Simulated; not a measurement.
fcc Pt (1 1 1) on corundum (0 0 1), one O vacancy in the substrate in the second O layer from each interface (film strained to the substrate, started from cuts of the bulks and a machine-learned relaxation)

A periodic stack without vacuum, fcc Pt (1 1 1) on corundum (0 0 1), one O vacancy in the substrate in the second O layer from each interface (film strained to the substrate, started from cuts of the bulks and a machine-learned relaxation): substrate slab Al24O34, film Pt24, surface cells [[-1, 1], [-1, -1]] and [[-3, 3], [-1, -1]], film strained by -1.1 and -1.1 %, outermost planes Al/Al and Pt/Pt as cut, which need not be the usual terminations and can put a slab off its formula.

The start was prepared with a machine-learned potential, and the result is one local minimum, with the in-plane cell held and forces under 0.04 eV/Å; the film can end far from its bulk form.

Calculation: PBE (plane waves to 420 eV, PAW). Spin–orbit coupling is left out; the runs are not spin-polarised; PBE gaps are too small against experiment. Its k-point mesh 3×6×1, Fermi–Dirac width 0.05 eV.

The interface area is 40.1 Å². The period is 24.18 Å. The gaps between the outermost planes at the two interfaces is 2.19 and 2.19 Å and the Al–Pt contacts across the interfaces within 1.22 times the sum of covalent radii comes out as 8, mean 2.63 Å.

```yaml
crystal:
  lattice:
    - [8.32853, 0.00068, -0.08992]
    - [0.00033, 4.80827, 0.07041]
    - [-0.60834, 1.35682, 24.20551]
  atoms:
    - { symbol: Al, position: [0.50024, 0.44568, 0.11979] }
    - { symbol: Al, position: [0.01139, 0.01000, 0.12210] }
    - { symbol: Al, position: [0.32397, 0.99994, 0.04868] }
    - { symbol: Al, position: [0.83557, 0.51859, 0.04713] }
    - { symbol: Al, position: [0.68449, 0.97399, 0.10633] }
    - { symbol: Al, position: [0.16609, 0.50005, 0.11628] }
    - { symbol: Al, position: [0.30462, 0.01173, 0.21194] }
    - { symbol: Al, position: [0.82633, 0.48474, 0.20307] }
    - { symbol: O, position: [0.16591, 0.17881, 0.08164] }
    - { symbol: O, position: [0.65821, 0.64148, 0.08074] }
    - { symbol: O, position: [0.49696, 0.12797, 0.08769] }
    - { symbol: O, position: [0.99513, 0.68969, 0.08499] }
    - { symbol: O, position: [0.01024, 0.33739, 0.17313] }
    - { symbol: O, position: [0.78227, 0.83625, 0.17270] }
    - { symbol: O, position: [0.31963, 0.34247, 0.17342] }
    - { symbol: O, position: [0.65073, 0.29878, 0.17457] }
    - { symbol: O, position: [0.15933, 0.81283, 0.17352] }
    - { symbol: O, position: [0.84351, 0.17408, 0.08173] }
    - { symbol: O, position: [0.34115, 0.66501, 0.08795] }
    - { symbol: Al, position: [0.34229, 0.95641, 0.31915] }
    - { symbol: Al, position: [0.84115, 0.46113, 0.31829] }
    - { symbol: Al, position: [0.67590, 0.99795, 0.23010] }
    - { symbol: Al, position: [0.15910, 0.49584, 0.22553] }
    - { symbol: Al, position: [0.50444, 0.46146, 0.29793] }
    - { symbol: Al, position: [0.00312, 0.96628, 0.29708] }
    - { symbol: Al, position: [0.66953, 0.92471, 0.38593] }
    - { symbol: Al, position: [0.18637, 0.42671, 0.39081] }
    - { symbol: O, position: [0.48683, 0.11859, 0.26171] }
    - { symbol: O, position: [0.98426, 0.63467, 0.26262] }
    - { symbol: O, position: [0.33558, 0.67426, 0.26030] }
    - { symbol: O, position: [0.83866, 0.17693, 0.26319] }
    - { symbol: O, position: [0.36108, 0.28799, 0.35355] }
    - { symbol: O, position: [0.85873, 0.80411, 0.35424] }
    - { symbol: O, position: [0.66856, 0.28764, 0.35222] }
    - { symbol: O, position: [0.16636, 0.78208, 0.35060] }
    - { symbol: O, position: [0.50686, 0.74568, 0.35276] }
    - { symbol: O, position: [0.00994, 0.24797, 0.35582] }
    - { symbol: O, position: [0.17921, 0.14029, 0.26566] }
    - { symbol: O, position: [0.67683, 0.63461, 0.26358] }
    - { symbol: Al, position: [0.66141, 0.95200, 0.50968] }
    - { symbol: Al, position: [0.18023, 0.42452, 0.50021] }
    - { symbol: Al, position: [0.51910, 0.43832, 0.41322] }
    - { symbol: Al, position: [0.04112, 0.91066, 0.40432] }
    - { symbol: Al, position: [0.33422, 0.91468, 0.49449] }
    - { symbol: Al, position: [0.84616, 0.47952, 0.49607] }
    - { symbol: Al, position: [0.51042, 0.40724, 0.56925] }
    - { symbol: Al, position: [0.02057, 0.92682, 0.56773] }
    - { symbol: O, position: [0.33556, 0.58556, 0.44319] }
    - { symbol: O, position: [0.69524, 0.62423, 0.44103] }
    - { symbol: O, position: [0.18588, 0.11061, 0.44282] }
    - { symbol: O, position: [0.17764, 0.74805, 0.53374] }
    - { symbol: O, position: [0.68649, 0.28633, 0.53406] }
    - { symbol: O, position: [0.50299, 0.75268, 0.53501] }
    - { symbol: O, position: [0.00568, 0.26387, 0.52976] }
    - { symbol: O, position: [0.35122, 0.23451, 0.53148] }
    - { symbol: O, position: [0.84953, 0.79870, 0.52747] }
    - { symbol: O, position: [0.56307, 0.08638, 0.44319] }
    - { symbol: O, position: [0.02572, 0.57885, 0.44262] }
    - { symbol: Pt, position: [0.03700, 0.40526, 0.66376] }
    - { symbol: Pt, position: [0.70279, 0.40655, 0.66129] }
    - { symbol: Pt, position: [0.87102, 0.90659, 0.66002] }
    - { symbol: Pt, position: [0.37017, 0.40686, 0.66165] }
    - { symbol: Pt, position: [0.53703, 0.90600, 0.66377] }
    - { symbol: Pt, position: [0.20232, 0.90750, 0.66108] }
    - { symbol: Pt, position: [0.04659, 0.03140, 0.76018] }
    - { symbol: Pt, position: [0.71423, 0.03288, 0.75971] }
    - { symbol: Pt, position: [0.87921, 0.53394, 0.75943] }
    - { symbol: Pt, position: [0.37912, 0.03225, 0.76011] }
    - { symbol: Pt, position: [0.54688, 0.53095, 0.76021] }
    - { symbol: Pt, position: [0.21382, 0.53283, 0.76024] }
    - { symbol: Pt, position: [0.05481, 0.66857, 0.85672] }
    - { symbol: Pt, position: [0.72166, 0.66721, 0.85563] }
    - { symbol: Pt, position: [0.88747, 0.16653, 0.85593] }
    - { symbol: Pt, position: [0.38703, 0.66468, 0.85655] }
    - { symbol: Pt, position: [0.55403, 0.16803, 0.85668] }
    - { symbol: Pt, position: [0.22198, 0.16542, 0.85638] }
    - { symbol: Pt, position: [0.06187, 0.30210, 0.95216] }
    - { symbol: Pt, position: [0.72829, 0.30168, 0.95436] }
    - { symbol: Pt, position: [0.89445, 0.79958, 0.95502] }
    - { symbol: Pt, position: [0.39468, 0.29893, 0.95632] }
    - { symbol: Pt, position: [0.56102, 0.80113, 0.95214] }
    - { symbol: Pt, position: [0.22900, 0.80158, 0.95634] }
```
